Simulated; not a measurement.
Base system: CsPbCl3 in the cubic perovskite structure (space group Pm-3m, No. 221; a = 5.736 Å). Axes: x, y, z lie along the cube axes.

The change: the cell is stretched by 2.90 % along x with no lateral relaxation; the atoms relax in the strained cell.

Levels (PAW): PBE (420 eV, no spin-orbit coupling); r2SCAN (500 eV, without spin-orbit coupling); HSE06 (420 eV, without spin-orbit coupling); PBE+SOC (420 eV, spin-orbit coupling included).

At the geometry relaxed with PBE, these levels gave the following band gaps, in shuffled order: (a) 1.06 eV, (b) 2.91 eV, (c) 2.56 eV, (d) 2.18 eV.

Task: Match each gap to its level.

Result: (a) PBE+SOC; (b) HSE06; (c) r2SCAN; (d) PBE.

Single points use the geometry relaxed with PBE. HSE06 gaps are upper bounds (no full band path). The spin-orbit shifts are approximate. Spin-orbit coupling, missing from the scalar runs, can matter with Pb. Whether these cells are dynamically stable was not tested. Many cubic perovskites are stable only at high temperature; tilts and polar distortions were not tested. This is not the structure that CsPbCl3 has at room temperature and ambient pressure.
